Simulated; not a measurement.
A structure of Ru 3C slid on a slip plane (in a parent form that need not be the stable one) off equilibrium:

```
CELL_PARAMETERS angstrom
      2.69463     0.00000     0.00000
     -1.34731     2.33362     0.00000
      0.00000     2.33362    19.80139
ATOMIC_POSITIONS crystal
  Ru 0.00000 0.00000 0.00000
  Ru 0.27778 0.55555 0.11111
  Ru 0.55556 0.11111 0.22222
  Ru 0.83333 0.66667 0.33333
  Ru 0.11111 0.22222 0.44444
  Ru 0.38889 0.77778 0.55556
  Ru 0.66667 0.33333 0.66667
  Ru 0.94444 0.88889 0.77778
  Ru 0.22222 0.44445 0.88889
```

The numbers are results of PBE (plane waves to 420 eV, PAW), not measurements. Spin–orbit coupling is left out; the runs are not spin-polarised. Its k-point mesh 21×21×3, Fermi–Dirac width 0.05 eV.

What forces act on the atoms (eV/Å, in the order given)?


```tsv
atom	Fx	Fy	Fz
Ru1	0.000	-1.052	1.733
Ru2	0.000	-0.138	-0.250
Ru3	0.000	0.041	0.035
Ru4	0.000	0.009	0.029
Ru5	0.000	0.000	0.000
Ru6	0.000	-0.009	-0.029
Ru7	0.000	-0.041	-0.035
Ru8	0.000	0.138	0.250
Ru9	0.000	1.052	-1.733
```
